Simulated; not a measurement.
# KBr with two functionals, biaxial strain −0.92 %, plane normal [001], relaxed out of plane

Base system: KBr in the rock salt structure (space group Fm-3m, No. 225; a = 6.705 Å). Axes: x, y, z lie along the cube axes.

(Cell as relaxed with PBE.)

Levels (PAW): PBE (420 eV, spin-orbit coupling left out); r2SCAN (500 eV, no spin-orbit coupling).

Each level relaxes its own structure.

```json
[
 {"base": "volume per atom", "PBE": "37.68 Å³", "r2SCAN": "36.07 Å³"},
 {"base": "lattice parameter a", "PBE": "6.705 Å", "r2SCAN": "6.608 Å"},
 {"base": "band gap", "PBE": "4.31 eV", "r2SCAN": "5.07 eV"}
]
```

Modification: biaxial strain −0.92 %, plane normal [001], relaxed out of plane (Cartesian); in-plane vectors clamped, the third vector and the atoms free.

```tsv
quantity	PBE	r2SCAN
electron mass	0.39 mₑ (at Γ)	0.38 mₑ (at Γ)
band gap	4.35 eV	5.11 eV
out-of-plane strain	+0.32 %	+0.23 %
```

PBE's band gap lies 0.76 eV below r2SCAN's; PBE's out-of-plane strain lies 0.085 % above r2SCAN's. Neither level is exact; r2SCAN is the comparison here, not a measurement.

Masses are band curvatures over ±0.01 Å⁻¹ around the edge. No phonon test of stability was made.
